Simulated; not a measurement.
A computed series for KCl: response to strain

The parent structure is KCl in the rock salt structure (space group Fm-3m, No. 225; a = 6.244 Å). Axes: x, y, z lie along the cube axes.

Strains are applied to the cell and any free atomic positions relax; under biaxial strain the out-of-plane vector relaxes too.

The values are results of PBEsol/PAW, without spin-orbit coupling, not measurements.

Candidates:
(a) isotropic strain +4.20 %
(b) biaxial strain +1.26 %, plane normal [110], relaxed out of plane
(c) biaxial strain −2.44 %, plane normal [001], relaxed out of plane
(d) isotropic strain −5.50 %

Before the change:

* **Band gap**: 5.10 eV

### Question
Order them by band gap, lowest first.

### Answer
(a) isotropic strain +4.20 % (4.73 eV), (b) biaxial strain +1.26 %, plane normal [110], relaxed out of plane (5.03 eV), (c) biaxial strain −2.44 %, plane normal [001], relaxed out of plane (5.23 eV), (d) isotropic strain −5.50 % (5.72 eV)

A biaxial case was relaxed in a doubled cell and then solved in the primitive one. No phonon test of stability was made.
